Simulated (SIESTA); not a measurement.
Checking a run of SIESTA on YW₃O₈ (P2/c, 24 atoms in the cell). The aim is a self-consistent single point with DFT, GGA PBEsol, numerical atomic orbitals DZP, PseudoDojo PBEsol standard norm-conserving potentials (rewritten from UPF to PSML).

Cell that was meant: a = 5.4469 Å, b = 5.8563 Å, c = 10.9711 Å, α = 90.00°, β = 117.30°, γ = 90.00°.

Part of the input:

```
%block DM.InitSpin
  1 +0.00
  2 +0.00
  3 +0.00
  4 +0.00
  5 +0.00
  6 +0.00
  7 +0.00
  8 +0.00
  9 +0.00
  10 +0.00
  11 +0.00
```

The program printed (abridged):

```
reinit: Reading from file input.fdf

reinit: System Name: YW3O8
reinit: System Label: YW3O8

NOTE on units for spin output:
   [... lines left out ...]
       -5.032707    0.000000    9.748687

outcell: Cell vector modules (Ang)   :    5.446930    5.856260   10.971100
outcell: Cell angles (23,13,12) (deg):     90.0000    117.3048     90.0000
outcell: Cell volume (Ang**3)        :    310.9698
new_DM -- step:     1
Initializing Density Matrix...

Attempting to read DM from file... Failed...
DM filled with atomic data (user-defined):

InitMesh: MESH = 60 x 72 x 120 = 518400
InitMesh: Mesh cutoff (required, used) =   350.000   417.759 Ry

stepf: Fermi-Dirac step function
        iscf     Eharris(eV)        E_KS(eV)     FreeEng(eV)     dDmax    Ef(eV) dHmax(eV)
   scf:    1   -21526.782023   -21699.398421   -21699.549805  0.912015 -2.188843 16.460338
     spin moment: {S} , |S| = {        0.0        0.0    0.00000 }     0.00000
   scf:    2   -21782.343508   -21744.263371   -21744.394838  0.052068 -2.787506 10.973863
     spin moment: {S} , |S| = {        0.0        0.0    0.00000 }     0.00000
   scf:    3   -21785.410216   -21780.002210   -21780.168042  0.113731 -4.005817  1.834616
   [... lines left out ...]
     spin moment: {S} , |S| = {        0.0        0.0    0.00000 }     0.00000
   scf:   15   -21780.536019   -21780.536044   -21780.711453  0.000127 -4.203585  0.001132
     spin moment: {S} , |S| = {        0.0        0.0    0.00000 }     0.00000
   scf:   16   -21780.536028   -21780.536036   -21780.711453  0.000037 -4.203418  0.000341
     spin moment: {S} , |S| = {        0.0        0.0    0.00000 }     0.00000
   scf:   17   -21780.536036   -21780.536036   -21780.711453  0.000007 -4.203398  0.000280
     spin moment: {S} , |S| = {        0.0        0.0    0.00000 }     0.00000
SCF Convergence by DM+H criterion
max |DM_out - DM_in|         :     0.0000074127
max |H_out - H_in|      (eV) :     0.0002800729
SCF cycle converged after 17 iterations

Using DM_out to compute the final energy and forces

siesta: E_KS(eV) =           -21780.5360

siesta: E_KS - E_eggbox =    -21780.5360

siesta: Atomic forces (eV/Ang):
     1    0.000000   -0.866912   -0.000011
     2    0.000001    0.866924    0.000008
     3   -0.000004    0.215580   -0.000011
   [... 21 lines left out ...]
   Tot   -0.000000   -0.000000    0.000000
   Max    1.286400
   Res    0.737875    sqrt( Sum f_i^2 / 3N )
   Max    1.286400    constrained

Stress tensor Voigt[x,y,z,yz,xz,xy] (kbar):      172.75      156.38      130.97        0.00       12.74       -0.00
   [... lines left out ...]
siesta: FreeEng =    -21780.711453
siesta: Cell volume =        310.969840 Ang**3
siesta:        -153.36667626       -182.90358310  kBar
   [... lines left out ...]
   [... 29 lines left out ...]

mulliken: Qtot =      101.000

Mulliken Atomic Populations:
Atom #   charge [q] valence [e]      Sz [e]  Species
     1     1.292447    9.707553    0.000000  Y
     2     1.292447    9.707553    0.000000  Y
     3     1.553023   12.446977    0.000000  W
   [... 21 lines left out ...]
 Total     0.000000                0.000000
```

Question: Is this run sound? If not, what is wrong?

Answer: The run is not sound. The fault is a spin-polarised run without starting moments. If both spin channels start alike, symmetry can keep them alike, and the run can end in a non-magnetic state; some programs refuse such an input or seed a moment themselves. To fix it, give starting moments. The run converged in 17 iterations without an error; against the sound input the free energy rises by 8.1 meV/atom, the pressure goes from -14.06 to -15.34 GPa, the largest force goes from 1.644 to 1.668 eV/Å and the size of the net moment goes from 0.26 to 0.00 μB/atom.

An input that runs soundly differs in these lines (not the only fix; some lines may just follow from the change or write a value another way):
```diff
-  3 +0.00
-  4 +0.00
-  5 +0.00
-  6 +0.00
-  7 +0.00
-  8 +0.00
+  3 +1.00
+  4 +1.00
+  5 +1.00
+  6 +1.00
+  7 +1.00
+  8 +1.00
```

With that input, the run converged in 41 iterations: free energy E − TS -21780.9050 eV; Fermi level (on the code's own zero) -4.24 eV; pressure -14.06 GPa; largest force (vector length) 1.644 eV/Å; size of the cell's spin moment 6.28 μB (DFT, GGA PBEsol, numerical atomic orbitals DZP, PseudoDojo PBEsol standard norm-conserving potentials (rewritten from UPF to PSML)).

On the sound input: the starting cell comes from a database of computed structures (which also holds hypothetical and non-ambient phases and stackings), without a prior relaxation at this level. The magnetic order is the one reached from the typed start; others were not searched systematically. Values carry the incompleteness of an atom-centred basis. With a pressure of about -14 GPa the cell is away from its equilibrium volume at this level. Forces in this geometry exceed 1 eV/Å. Without a gap this mesh is coarse (it stands for a supercell whose shortest vector is 16 Å).
